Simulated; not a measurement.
Start from Se (space group P3_121, No. 152; a = 4.039 Å, c = 5.120 Å; made of chains).

Modification: Ir takes the place of Se on all its sites, then cell and atoms are relaxed.

Levels (PAW, earlier PAW set): PBEsol (420 eV, spin-orbit coupling left out); r2SCAN (500 eV, no spin-orbit coupling).

The geometry is relaxed with PBEsol.

| Property | Value |
|---|---|
| PBEsol pressure | 0.0 GPa |

With r2SCAN at the same geometry, the pressure goes from zero to 3.6 GPa.

Single points use the geometry relaxed with PBEsol. Their cutoffs differ, which shifts pressures a little. No phonon test of stability was made. As relaxed here, Ir is a hypothetical phase, not in the database extracts checked. The final runs are not spin-polarised. On relaxing, Ir left the parent's chain structure and became simple cubic (Pm-3m, one atom per cell, a = 2.540 Å). No dispersion term is included in the PBEsol runs.
